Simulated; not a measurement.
The reference is BaTe in the rock salt structure (space group Fm-3m, No. 225; a = 7.064 Å). Axes: x, y, z lie along the cube axes.

Computed with PBE (PAW; 420 eV plane waves; spin-orbit coupling left out).

For the base:

The band gap comes out as 1.66 eV.

The change: a pure shear with ε_xy = ε_yx = 0.0114, atoms relaxed at fixed cell.

### Question
How does this affect the band gap and stress?

### Answer
The band gap decreases by 0.04 eV (1.66 eV → 1.62 eV); the stress (xx, yy, zz, yz, xz, xy; compression positive) amounts to (0.00, 0.00, -0.01, 0.00, 0.00, -0.26) GPa.

With Te present, leaving out spin-orbit coupling can change the band edges. The cells carry an imposed strain or load. No phonon test of stability was made.
